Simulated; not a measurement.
Start of a relaxation of GaN/Al0.375Ga0.625N wurtzite (0001) superlattice on GaN (the alloy is one fixed pattern in a 16-atom cell, repeated, and so ordered):

```
CELL_PARAMETERS angstrom
      6.43629     0.00000     0.00000
     -3.21814     5.57399     0.00000
      0.00000     0.00000    31.09975
ATOMIC_POSITIONS crystal
  Ga 0.16667 0.33333 0.00000
  Ga 0.16667 0.83333 0.00000
  Ga 0.66667 0.33333 0.00000
  Ga 0.66667 0.83333 0.00000
  N  0.16667 0.33333 0.06340
  N  0.16667 0.83333 0.06340
  N  0.66667 0.33333 0.06340
  N  0.66667 0.83333 0.06340
  Ga 0.33333 0.16667 0.08430
  Ga 0.33333 0.66667 0.08430
  Ga 0.83333 0.16667 0.08430
  Ga 0.83333 0.66667 0.08430
  N  0.33333 0.16667 0.14770
  N  0.33333 0.66667 0.14770
  N  0.83333 0.16667 0.14770
  N  0.83333 0.66667 0.14770
  Ga 0.16667 0.33333 0.16861
  Ga 0.16667 0.83333 0.16861
  Ga 0.66667 0.33333 0.16861
  Ga 0.66667 0.83333 0.16861
  N  0.16667 0.33333 0.23201
  N  0.16667 0.83333 0.23201
  N  0.66667 0.33333 0.23201
  N  0.66667 0.83333 0.23201
  Ga 0.33333 0.16667 0.25291
  Ga 0.33333 0.66667 0.25291
  Ga 0.83333 0.16667 0.25291
  Ga 0.83333 0.66667 0.25291
  N  0.33333 0.16667 0.31631
  N  0.33333 0.66667 0.31631
  N  0.83333 0.16667 0.31631
  N  0.83333 0.66667 0.31631
  Ga 0.16667 0.33333 0.33722
  Ga 0.16667 0.83333 0.33722
  Ga 0.66667 0.33333 0.33722
  Ga 0.66667 0.83333 0.33722
  N  0.16667 0.33333 0.40062
  N  0.16667 0.83333 0.40062
  N  0.66667 0.33333 0.40062
  N  0.66667 0.83333 0.40062
  Ga 0.33333 0.16667 0.42152
  Ga 0.33333 0.66667 0.42152
  Ga 0.83333 0.16667 0.42152
  Ga 0.83333 0.66667 0.42152
  N  0.33333 0.16667 0.48492
  N  0.33333 0.66667 0.48492
  N  0.83333 0.16667 0.48492
  N  0.83333 0.66667 0.48492
  Ga 0.16667 0.33333 0.50583
  Ga 0.16667 0.83333 0.50583
  Al 0.66667 0.33333 0.50583
  Ga 0.66667 0.83333 0.50583
  N  0.16667 0.33333 0.56776
  N  0.16667 0.83333 0.56776
  N  0.66667 0.33333 0.56776
  N  0.66667 0.83333 0.56776
  Ga 0.33333 0.16667 0.58819
  Ga 0.33333 0.66667 0.58819
  Al 0.83333 0.16667 0.58819
  Al 0.83333 0.66667 0.58819
  N  0.33333 0.16667 0.65013
  N  0.33333 0.66667 0.65013
  N  0.83333 0.16667 0.65013
  N  0.83333 0.66667 0.65013
  Ga 0.16667 0.33333 0.67055
  Ga 0.16667 0.83333 0.67055
  Al 0.66667 0.33333 0.67055
  Ga 0.66667 0.83333 0.67055
  N  0.16667 0.33333 0.73249
  N  0.16667 0.83333 0.73249
  N  0.66667 0.33333 0.73249
  N  0.66667 0.83333 0.73249
  Ga 0.33333 0.16667 0.75291
  Ga 0.33333 0.66667 0.75291
  Al 0.83333 0.16667 0.75291
  Al 0.83333 0.66667 0.75291
  N  0.33333 0.16667 0.81485
  N  0.33333 0.66667 0.81485
  N  0.83333 0.16667 0.81485
  N  0.83333 0.66667 0.81485
  Ga 0.16667 0.33333 0.83528
  Ga 0.16667 0.83333 0.83528
  Al 0.66667 0.33333 0.83528
  Ga 0.66667 0.83333 0.83528
  N  0.16667 0.33333 0.89721
  N  0.16667 0.83333 0.89721
  N  0.66667 0.33333 0.89721
  N  0.66667 0.83333 0.89721
  Ga 0.33333 0.16667 0.91764
  Ga 0.33333 0.66667 0.91764
  Al 0.83333 0.16667 0.91764
  Al 0.83333 0.66667 0.91764
  N  0.33333 0.16667 0.97957
  N  0.33333 0.66667 0.97957
  N  0.83333 0.16667 0.97957
  N  0.83333 0.66667 0.97957
```

All values below come from PBE (plane waves to 420 eV, PAW). No spin–orbit coupling. Its k-point mesh 4×4×1, Fermi–Dirac width 0.01 eV.

Held fixed: cell quantities a, b, angles; free forces relaxed under 0.025 eV/Å.

What does it relax into, and how much energy is released?

The energy falls by 0.701 eV, and the end has space group Cm, which the start had and the run cannot lower.

```
CELL_PARAMETERS angstrom
      6.43629     0.00000     0.00000
     -3.21814     5.57399     0.00000
      0.00000     0.00000    31.14927
ATOMIC_POSITIONS crystal
  Ga 0.16483 0.33233 0.00065
  Ga 0.16483 0.83251 0.00065
  Ga 0.66752 0.33376 0.00059
  Ga 0.66772 0.83386 0.00040
  N  0.16579 0.33281 0.06410
  N  0.16579 0.83299 0.06410
  N  0.66693 0.33347 0.06406
  N  0.66706 0.83353 0.06394
  Ga 0.33312 0.16656 0.08462
  Ga 0.33322 0.66661 0.08454
  Ga 0.83298 0.16642 0.08481
  Ga 0.83298 0.66656 0.08481
  N  0.33328 0.16664 0.14814
  N  0.33332 0.66666 0.14809
  N  0.83310 0.16653 0.14826
  N  0.83310 0.66657 0.14826
  Ga 0.16667 0.33339 0.16880
  Ga 0.16667 0.83328 0.16880
  Ga 0.66645 0.33323 0.16888
  Ga 0.66639 0.83319 0.16888
  N  0.16674 0.33344 0.23231
  N  0.16674 0.83331 0.23231
  N  0.66663 0.33332 0.23236
  N  0.66655 0.83327 0.23236
  Ga 0.33323 0.16661 0.25297
  Ga 0.33328 0.66664 0.25304
  Ga 0.83344 0.16668 0.25297
  Ga 0.83344 0.66676 0.25297
  N  0.33328 0.16664 0.31645
  N  0.33339 0.66669 0.31657
  N  0.83360 0.16673 0.31645
  N  0.83360 0.66687 0.31645
  Ga 0.16675 0.33320 0.33720
  Ga 0.16675 0.83355 0.33720
  Ga 0.66676 0.33338 0.33698
  Ga 0.66700 0.83350 0.33713
  N  0.16681 0.33308 0.40075
  N  0.16681 0.83373 0.40075
  N  0.66683 0.33342 0.40035
  N  0.66728 0.83364 0.40063
  Ga 0.33446 0.16723 0.42144
  Ga 0.33384 0.66692 0.42116
  Ga 0.83309 0.16701 0.42129
  Ga 0.83309 0.66608 0.42129
  N  0.34154 0.17077 0.48512
  N  0.33417 0.66708 0.48454
  N  0.82960 0.17040 0.48483
  N  0.82960 0.65920 0.48483
  Ga 0.16630 0.33283 0.50481
  Ga 0.16630 0.83347 0.50481
  Al 0.66773 0.33386 0.50487
  Ga 0.66813 0.83407 0.50505
  N  0.15954 0.32942 0.56814
  N  0.15954 0.83013 0.56814
  N  0.67484 0.33742 0.56656
  N  0.67495 0.83747 0.56867
  Ga 0.33575 0.16787 0.58748
  Ga 0.33403 0.66701 0.58752
  Al 0.83232 0.16750 0.58721
  Al 0.83232 0.66482 0.58721
  N  0.34155 0.17077 0.65089
  N  0.33387 0.66694 0.65056
  N  0.82884 0.17053 0.64875
  N  0.82884 0.65831 0.64875
  Ga 0.16448 0.33180 0.66999
  Ga 0.16448 0.83268 0.66999
  Al 0.66866 0.33433 0.66985
  Ga 0.66927 0.83464 0.66991
  N  0.15866 0.32881 0.73326
  N  0.15866 0.82985 0.73326
  N  0.67527 0.33763 0.73157
  N  0.67544 0.83772 0.73359
  Ga 0.33572 0.16786 0.75245
  Ga 0.33392 0.66696 0.75235
  Al 0.83192 0.16730 0.75236
  Al 0.83192 0.66462 0.75236
  N  0.34140 0.17070 0.81590
  N  0.33369 0.66685 0.81540
  N  0.82822 0.17027 0.81388
  N  0.82822 0.65795 0.81388
  Ga 0.16430 0.33194 0.83492
  Ga 0.16430 0.83236 0.83492
  Al 0.66822 0.33411 0.83504
  Ga 0.66856 0.83428 0.83497
  N  0.15845 0.32911 0.89814
  N  0.15845 0.82935 0.89814
  N  0.67483 0.33741 0.89687
  N  0.67462 0.83731 0.89862
  Ga 0.33438 0.16719 0.91732
  Ga 0.33325 0.66663 0.91757
  Al 0.83215 0.16692 0.91734
  Al 0.83215 0.66523 0.91734
  N  0.33354 0.16677 0.98059
  N  0.33305 0.66653 0.98075
  N  0.83244 0.16668 0.97884
  N  0.83244 0.66577 0.97884
```
